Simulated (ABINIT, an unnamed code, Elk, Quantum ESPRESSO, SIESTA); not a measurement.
a (001) slab of ZrS2 (cut from a parent of space group no. 164; 6 atoms in the cell) computed with different codes at matched settings

Self-consistent single point.

```yaml
crystal:
  lattice:
    - [3.66000, 0.00000, 0.00000]
    - [-1.83000, 3.16965, 0.00000]
    - [0.00000, 0.00000, 18.73000]
  atoms:
    - { symbol: Zr, position: [0.00000, 0.00000, 0.34463] }
    - { symbol: Zr, position: [0.00000, 0.00000, 0.65537] }
    - { symbol: S, position: [0.33333, 0.66667, 0.42232] }
    - { symbol: S, position: [0.66667, 0.33333, 0.26695] }
    - { symbol: S, position: [0.33333, 0.66667, 0.73305] }
    - { symbol: S, position: [0.66667, 0.33333, 0.57768] }
```

Shared settings, as the unnamed code writes them: kpoints.mp_grid.grid = 5 5 1; magnetization.spin_orbit = true; scf.occupations.method = gaussian; scf.occupations.width = 0.0073 Ry. Potentials and cutoffs stand in the table.

```tsv
code	model	largest force (eV/Å)	gap on the mesh (eV)	cutoff
SIESTA	GGA PBE with spin-orbit coupling, numerical atomic orbitals DZP, PseudoDojo PBE fully relativistic norm-conserving potentials (rewritten from UPF to PSML)	0.165	0.891	grid 400 Ry
Elk	PBE, spin-orbit coupling in second variation, all-electron FP-LAPW, Elk's shipped species files, APW+lo basis with extra local orbitals	–	1.045	rgkmax 7.5
unnamed code	PBE with spin-orbit coupling, default PAW files	0.063	1.084	default
ABINIT	PBE, spin-orbit coupling, PAW (JTH v2.0 PBE PAW)	0.086	1.081	21 Ha
Quantum ESPRESSO	PBE, spin-orbit coupling, PseudoDojo fully relativistic norm-conserving (PBE) pseudopotentials	0.053	1.079	70 Ry
```

Size of the force on each atom (eV/Å): Sizes of forces hide their directions.

```tsv
code	Zr1	Zr2	S3	S4	S5	S6
SIESTA	0.067	0.067	0.165	0.138	0.138	0.165
unnamed code	0.050	0.050	0.063	0.040	0.040	0.063
ABINIT	0.050	0.050	0.086	0.010	0.010	0.086
Quantum ESPRESSO	0.050	0.050	0.050	0.053	0.053	0.050
```

A dash marks a value that a program does not give, or that is left out as unsure.

Gaps are read on the mesh.

The spread over the programs that give each value: largest force within 0.112 eV/Å; gap on the mesh within 0.193 eV.

SIESTA uses small atom-centred bases, whose incompleteness enters pressures, forces and empty levels differently from a plane-wave cutoff. Elk treats all electrons, but the usual bases taken here (sphere radii, linearisation, local orbitals, empty states) were not tested for convergence, so the values are no reference for the others. In the gap, SIESTA (by 0.191) lies more than 0.12 eV from the median of the plane-wave programs. In the force vectors, SIESTA (by 0.228) lies more than 0.08 eV/Å from the median of the plane-wave programs.

The starting cell has typed, rounded lattice constants, without a prior relaxation at this level. The slab is cut from that crystal, and its faces are unrelaxed.

Keys are those of the unnamed code.
